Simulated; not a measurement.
**Band offsets of InP against AlSb**

Offsets in eV, InP less AlSb, by the potential line-up in superlattices of n layers of AlSb and m of InP; unequal periods and cells without a usable line-up are left out; lattices are PBE's; HSE06 edges stand on the PBE line-up; where a layer carries a field, the mean of both interfaces. Materials are held in the type named, stable or not.

Levels used, each named beside its values: PBE (plane waves to 420 eV, PAW); HSE06 (plane waves to 420 eV, PAW). Geometries and values that name no level are of the first. No spin–orbit coupling; with elements this heavy it can move edges by tenths of an eV. HSE06 ran on meshes of its own (5×5×3, 5×5×4); its edges and gaps are taken over the mesh and over extra points off it, mostly where PBE has its edges.

| type and plane | in-plane lattice | n/m | interfaces | ΔEv PBE | ΔEc PBE | ΔEv HSE06 | ΔEc HSE06 |
|---|---|---|---|---|---|---|---|
| (1) zinc blende (001) | InP | 6/6 | left-anion | -0.58 | -1.02 | -0.63 | -0.85 |
| (2) zinc blende (001) | InP | 6/6 | left-cation | -0.60 | -1.04 | -0.64 | -0.86 |
| (3) zinc blende (001) | InP | 6/6 | plain | -0.59 | -1.03 | -0.64 | -0.85 |
| (4) zinc blende (110) | InP | 7/7 | plain | -0.77 | … | – | – |

Question: What belongs in the gaps?

Answer: 
- (4) zinc blende (110), ΔEc PBE: -0.73
